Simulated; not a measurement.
For TiH2 (I4/mmm, No. 139; start mp-24726; the tetragonally distorted fluorite phase that TiH2 takes at low temperature), LDA (PAW) gives:

| Item | Result |
|---|---|
| lattice constant a | 3.149 Å |
| c axis length | 4.114 Å |

Task: What does PBEsol (plane waves, PAW) give for the same quantities?

Result: 
- lattice constant a: 3.173 Å (increases by 0.8 %)
- lattice parameter c: 4.150 Å (goes up by 0.9 %)

Changes are worked out from the printed values.

Unless a cell is named, each level is at its own relaxed cell (LDA 6.80, PBEsol 6.96 Å³/atom).

Caveats: the relaxation could not lower the start's symmetry, so the cell can be a saddle point above a distorted one (LDA, PBEsol). The program's density-functional and Hartree–Fock values are scalar-relativistic unless marked +SOC, with PAW data made under PBE.

A start named mp-… is a Materials Project structure.
